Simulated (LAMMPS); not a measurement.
One boundary with several potentials: a symmetric tilt boundary about [001] in Ni (fcc), boundary plane (410) of one grain on (4-10) of the other, Σ17.

The levels:
- EAM-type CuNi.eam.alloy: classical force field (static), pair style eam/alloy, file CuNi.eam.alloy (LAMMPS); Onat and Durukanoglu, J Phys Cond Matt, 26, 035404 (2014)
- EAM-type Ni.adp: classical force field (static), pair style adp, file Ni.adp (LAMMPS); Mishin et al, Acta Mater, 53, 4029 (2005)
- EAM-type NiAlH_jea.eam.alloy: classical force field (static), pair style eam/alloy, file NiAlH_jea.eam.alloy (LAMMPS); Moody and Baskes, Modell Sim Mater Sci Eng, 3, 289-307 (1995)
- EAM-type smf7: classical force field (static), pair style eam, the elements' _smf7.eam files (smf7) (LAMMPS); Foiles, Phys Rev B 32, 7685 (1985)
- EAM-type universal-3 set of Foiles, Baskes and Daw: classical force field (static), pair style eam, the elements' _u3.eam files (universal-3 set of Foiles, Baskes and Daw) (LAMMPS); Foiles et al, Phys Rev B, 33, 7983 (1986)
- MEAM MoCoNiVFeAlCr_2nn.meam: classical force field (static), pair style meam, file MoCoNiVFeAlCr_2nn.meam (LAMMPS); Wang, J., Kwon, H., Kim, H.S. et al. A neural network model for high entropy alloy design. npj Comput Mater 9, 60 (2023).
- MEAM Ni.meam: classical force field (static), pair style meam, file Ni.meam (LAMMPS)
- MEAM library.meam-Ni: classical force field (static), pair style meam, file library.meam (library.meam-Ni) (LAMMPS); Baskes, Phys Rev B, 46, 2727-2742 (1992)

```json
[
 {"potential": "EAM-type CuNi.eam.alloy", "energy": "1.21 J/m²", "excess volume": "0.36 Å", "lattice constant": "3.520 Å"},
 {"potential": "EAM-type Ni.adp", "energy": "1.39 J/m²", "excess volume": "0.22 Å", "lattice constant": "3.520 Å"},
 {"potential": "EAM-type NiAlH_jea.eam.alloy", "energy": "1.16 J/m²", "excess volume": "0.38 Å", "lattice constant": "3.520 Å"},
 {"potential": "EAM-type smf7", "energy": "1.43 J/m²", "excess volume": "0.32 Å", "lattice constant": "3.520 Å"},
 {"potential": "EAM-type universal-3 set of Foiles, Baskes and Daw", "energy": "1.35 J/m²", "excess volume": "0.33 Å", "lattice constant": "3.520 Å"},
 {"potential": "MEAM MoCoNiVFeAlCr_2nn.meam", "energy": "1.47 J/m²", "excess volume": "0.32 Å", "lattice constant": "3.521 Å"},
 {"potential": "MEAM Ni.meam", "energy": "1.38 J/m²", "excess volume": "0.36 Å", "lattice constant": "3.520 Å"},
 {"potential": "MEAM library.meam-Ni", "energy": "1.43 J/m²", "excess volume": "0.39 Å", "lattice constant": "3.520 Å"}
]
```

Caution (rows MEAM Ni.meam; MEAM library.meam-Ni): the lowest energy was reached by under three starts, so a lower structure may have been missed.

Caution: the potential MEAM library.meam-Ni is a first-neighbour MEAM set with a 4 Å cutoff, used here without a parameter file and away from the static properties it was fitted to.
